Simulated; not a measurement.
# Ag: biaxial strain +3.00 %, plane normal [001], relaxed out of plane

Start from Ag in the fcc (Cu type) structure (space group Fm-3m, No. 225; a = 4.1483 Å; relaxed with 0.1 eV smearing). Axes: x, y, z lie along the cube axes.

It is then changed as follows: tensile biaxial strain of 3.00 % in the plane normal to [001], as in epitaxy on a mismatched substrate; the out-of-plane cell vector and the atoms relax.

Calculations: unnamed code, PBE, PAW, cutoff 420 eV, without spin-orbit coupling. Settings: 27×27×27 k-points, 0.1 eV Fermi–Dirac smearing.

```tsv
quantity	base	changed	shift
volume per atom	17.85 Å³	18.07 Å³	+0.228 Å³
space group	Fm-3m (No. 225)	I4/mmm (No. 139)	–
shortest interatomic distance	2.933 Å	2.913 Å	-0.020 Å
energy relative to the base (free energy F)	0 meV/atom	+5.7 meV/atom	+5.7 meV/atom
pressure (mean of the normal stresses, compression positive)	0.0 GPa	-1.0 GPa	-1.0 GPa
band gap	zero	zero	–
out-of-plane strain	–	-4.54 %	–
ratio −ε⊥/ε∥	–	1.51	–
mean in-plane stress (compression positive)	–	-1.5 GPa	–
```

Final structure (turned so that z lies along the plane normal):

```xyz
1
Lattice="3.0213 0.0000 0.0000 0.0000 3.0213 0.0000 1.5107 -1.5107 1.9801" Properties=species:S:1:pos:R:3 pbc="T T T"
Ag     0.0000     0.0000     0.0000
```

Cost of the whole job for the changed cell (relaxation, final SCF and bands): about 60 core-seconds (a rough figure).

Whether these cells are dynamically stable was not tested.
